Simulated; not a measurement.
Input and output of a self-consistent single point for ZnSiP2 (C2, 8 atoms in the cell) (unnamed code)

Computed with PBE (plane waves, PAW; the unnamed code).

Input as run:

Unnamed-code input:
```yaml
crystal:
  lattice:
    - [-2.713500, 2.713500, 5.246100]
    - [2.713500, -2.713500, 5.246100]
    - [2.713500, 2.713500, -5.246100]
  atoms:
    - { symbol: Zn, position: [0.004765, 0.004765, 0.000000] }
    - { symbol: Zn, position: [0.750000, 0.250000, 0.500000] }
    - { symbol: Si, position: [0.500000, 0.500000, 0.000000] }
    - { symbol: Si, position: [0.250000, 0.750000, 0.500000] }
    - { symbol: P, position: [0.875000, 0.856000, 0.481000] }
    - { symbol: P, position: [0.144000, 0.625000, 0.019000] }
    - { symbol: P, position: [0.375000, 0.394000, 0.519000] }
    - { symbol: P, position: [0.606000, 0.125000, 0.981000] }
basis:
  ecutwfc: 420.0
kpoints:
  mp_grid:
    grid: [5, 5, 5]
hamiltonian:
  xc: pbe
  pseudopotentials:
    kind: paw
scf:
  occupations:
    method: fermi_dirac
    width: 0.01
output:
  forces: true
  eigenvalues: true
  stress: true
```

The program printed (abridged):

```
WARN dft: RAYON_NUM_THREADS=1 ignored (pool sized by the plan → 1); use --threads N
Pseudopotentials: kind: paw
Pseudopotential: Zn, paw, valence charge 12
Pseudopotential: Si, paw, valence charge 4
Pseudopotential: P, paw, valence charge 5
Crystal: 8 atoms, lattice volume = 154.510 Å³
Basis set: ecut = 420 eV, 2993 PW (Γ), exchange–correlation on 90×90×90 points (8 copies of the dense FFT grid, shifted against one another)
Bands: 34, of which v1, the nominal top of the filled ones, is band 26 counted from 1 (25 counted from 0)
Symmetry: 2 space group operations
Space group: C2 (ITA 5), of the structure as read, at distance tolerance 5.4e-5 Å
k-points: 39 of 125 (time reversal used)
Initial density: superposition of atomic densities (neutral atoms: chi_scale 0, normalization atom), corrected by the library's trained network
Initial wavefunctions: pseudopotential atomic-orbital guess
Eigensolver: davidson
Functional: x = pbe(κ = 0.804, μ = 0.2195149727645171), c = pbe(β = 0.06672455060314922)
SCF iter   1: F=—  HF=-10935.061424 eV  |F-HF|=—  |Δ(HF+E_count)|=         —  Δρ=9.89e-4  dr2=1.05e-3  ethr=1.77e-3  ⟨swp⟩=9.2  Hψ=7634  notcnv=0
all-band conjugate gradients solve this SCF's bands
preconditioner: auto → Resta (q_TF=auto, 2.275 Å⁻¹)
SCF iter   2: F=—  HF=-10935.059355 eV  |F-HF|=—  |Δ(HF+E_count)|=   2.07e-3  Δρ=5.85e-4  dr2=3.46e-4  ethr=2.02e-6  ⟨swp⟩=3.0  Hψ=3342  notcnv=0  defer=104
SCF iter   3: F=—  HF=-10935.059464 eV  |F-HF|=—  |Δ(HF+E_count)|=   1.09e-4  Δρ=1.38e-4  dr2=3.87e-5  ethr=6.66e-7  ⟨swp⟩=2.0  Hψ=2318  notcnv=0  defer=104
SCF iter   4: F=—  HF=-10935.059507 eV  |F-HF|=—  |Δ(HF+E_count)|=   4.35e-5  Δρ=7.08e-5  dr2=8.55e-6  ethr=7.44e-8  ⟨swp⟩=2.0  Hψ=2050  notcnv=0  defer=104
SCF iter   5: F=—  HF=-10935.059507 eV  |F-HF|=—  |Δ(HF+E_count)|=   2.53e-7  Δρ=5.54e-5  dr2=4.45e-6  ethr=1.64e-8  ⟨swp⟩=2.0  Hψ=2035  notcnv=0  defer=104
SCF iter   6: F=—  HF=-10935.059507 eV  |F-HF|=—  |Δ(HF+E_count)|=   1.72e-7  Δρ=1.05e-5  dr2=2.03e-7  ethr=8.56e-9  ⟨swp⟩=2.0  Hψ=2234  notcnv=0  defer=104
SCF iter   7: F=-10935.059507 eV  HF=-10935.059507 eV  |F-HF|=1.00e-8  |Δ(HF+E_count)|=   1.03e-7  Δρ=2.26e-6  dr2=8.70e-9  ethr=1.92e-10  ⟨swp⟩=11.6  Hψ=6663  notcnv=0
SCF 1 converged in 7 iterations: F = -10935.059507 eV  dr2 = 8.70e-9
SCF converged after 7 iterations
Free energy (F): -10935.059507 eV
Harris-Foulkes:  -10935.059507 eV  (|F-HF|=1.00e-8)
Internal energy: -10935.059507 eV  (E = F + TS)
E sigma→0 (E₀):  -10935.059507 eV
Fermi energy:    7.275430 eV
--- Per-component energies (eV) ---
  E_band       = 44.560178
  E_kinetic    = 625.806614
  E_local      = -4510.247866  (includes V_loc(G=0)·N_el)
  E_nonlocal   = 1408.259528
  E_hartree    = 1891.529061
  E_xc         = -632.814940
  E_vxc        = -443.122491  (∫ρ·V_xc dr)
  E_paw        = -6952.964223  (= ΣΔE_a)
  E_vpaw       = -819.196400  (= ΣTr[D̂ρ^β])
  E_aug_tail   = -0.000700  (compensation charges beyond the density's cutoff)
  E_ewald      = -2764.626981
  E_smearing   = -0.000000  (= −TS)
  E_closure    = 0.000000  (closes the sum)
  Σ components = -10935.059507   (vs F -10935.059507, Δ=0.00e0)
--- Forces (eV/Å), atoms counted from 1 ---
  atom   1  Zn     0.00000000     0.00000000    -0.32669320
  atom   2  Zn     0.00000000     0.00000000     0.03307154
  atom   3  Si     0.00000000     0.00000000    -0.09532276
  atom   4  Si     0.00000000     0.00000000     0.06069506
  atom   5  P      0.02586311    -0.06917368     0.08435835
  atom   6  P      0.06117626    -0.16919418     0.07976691
  atom   7  P     -0.02586311     0.06917368     0.08435835
  atom   8  P     -0.06117626     0.16919418     0.07976691
  max |Σ_I F_I| component: 1.17e-6 eV/Å
--- Stress (GPa, compression-positive) ---
        0.118506       0.236300       0.000000
        0.236300       0.108543       0.000000
        0.000000       0.000000       0.427821
  P = ⅓ Tr σ = 0.2183 GPa (2.183 kbar)
  The stress holds the Pulay correction. Without it, at fixed plane waves, as pw.x and ABINIT print it: P = 0.1739 GPa
--- Band table (eV; the first three rows and the last of 39) ---
  k-point 0: bands = ["-6.3125", "-3.4660", "-3.4238", "-3.3936", "-1.9260", "-0.0901", "-0.0356", "-0.0265", "-0.0238", "0.0972", "0.1137", "0.1330", "0.2252", "0.2296", "0.2426", "0.4342", "1.9877", "2.3185", "2.3213", "2.6426", "3.1819", [...]
  k-point 1: bands = ["-6.0450", "-3.9214", "-3.6809", "-3.4610", "-1.4926", "-0.2548", "-0.0675", "-0.0317", "0.0182", "0.0365", "0.0552", "0.1538", "0.1693", "0.2563", "0.2799", "0.5118", "1.7671", "2.3150", "2.7444", "3.2366", "3.3155", "4.4539", [...]
  k-point 2: bands = ["-5.3604", "-4.6203", "-3.9441", "-3.7357", "-0.8234", "-0.4537", "-0.0564", "-0.0441", "0.0108", "0.0449", "0.0827", "0.0982", "0.1505", "0.1640", "0.2445", "0.2594", "1.3392", "2.3387", "2.4718", "3.4579", "4.4791", "4.9547", [...]
  k-point 38: bands = ["-5.2961", "-4.8222", "-4.0881", "-3.6356", "-0.7092", "-0.4975", "-0.0738", "-0.0496", "-0.0187", "0.0535", "0.0748", "0.1323", "0.1657", "0.1842", "0.4358", "0.9571", "1.7252", "2.2196", "2.6600", "3.3153", "3.9147", [...]
```

The run converged in 7 iterations.

The starting cell has typed, rounded lattice constants, without a prior relaxation at this level. Its lattice was rescaled by up to half a per cent. One atom was moved a little off its site on purpose. The unnamed code's pressure includes its estimate of the finite-basis (Pulay) stress.
